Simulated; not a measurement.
End structure of a constructed model of the (0001) surface of wurtzite GaN, Ga-terminated, Ga trimer, 2x2 (bottom of the slab: 3 H on 4 bottom sites):

```
CELL_PARAMETERS angstrom
      6.43695     0.00000     0.00000
     -3.21848     5.57456     0.00000
      0.00000     0.00000    31.00000
ATOMIC_POSITIONS crystal
  N  0.33361 0.16639 0.30139
  N  0.83280 0.16639 0.30137
  N  0.33361 0.66720 0.30137
  N  0.83333 0.66667 0.29903
  Ga 0.16666 0.33334 0.32157
  Ga 0.67410 0.34815 0.32035
  Ga 0.15185 0.82590 0.32035
  Ga 0.67407 0.82593 0.32037
  N  0.16667 0.33333 0.38425
  N  0.66667 0.33333 0.38425
  N  0.16667 0.83333 0.38425
  N  0.66667 0.83333 0.38425
  Ga 0.33333 0.16667 0.40510
  Ga 0.83333 0.16667 0.40510
  Ga 0.33333 0.66667 0.40510
  Ga 0.83333 0.66667 0.40510
  N  0.33299 0.16701 0.46860
  N  0.83397 0.16668 0.46857
  N  0.33332 0.66603 0.46857
  N  0.83306 0.66694 0.46869
  Ga 0.16658 0.33342 0.49000
  Ga 0.66687 0.33315 0.48952
  Ga 0.16685 0.83313 0.48952
  Ga 0.66639 0.83361 0.48986
  N  0.16649 0.33351 0.55356
  N  0.66711 0.33286 0.55286
  N  0.16714 0.83289 0.55286
  N  0.66597 0.83403 0.55371
  Ga 0.33402 0.16598 0.57451
  Ga 0.83391 0.16894 0.57471
  Ga 0.33106 0.66609 0.57471
  Ga 0.83435 0.66565 0.57357
  N  0.33509 0.16491 0.63700
  N  0.83448 0.16790 0.63931
  N  0.33210 0.66552 0.63931
  N  0.83582 0.66418 0.63707
  Ga 0.17000 0.33000 0.66186
  Ga 0.66310 0.33104 0.66224
  Ga 0.16896 0.83690 0.66224
  Ga 0.67006 0.82994 0.65394
  H  0.33200 0.16800 0.26829
  H  0.83600 0.16799 0.26828
  H  0.33201 0.66400 0.26828
  Ga 0.22927 0.27073 0.74120
  Ga 0.04189 0.83355 0.74124
  Ga 0.66645 0.45811 0.74124
```

Slab: 46 atoms, 14.6 Å thick at the start with caps and adatoms; k 4x4x1, smearing 0.025 eV, dipole-corrected; 8 atoms held, the rest relaxed; symmetry of the start imposed; no spin (no spin-polarised run to compare, though such a face may carry moments), no spin-orbit, no U. The slab shows no gap on its mesh. It is one candidate, not shown to be the stable structure of the face.

Problem. Give the work function of the top face at the level PBE.

Solution. 4.25 eV
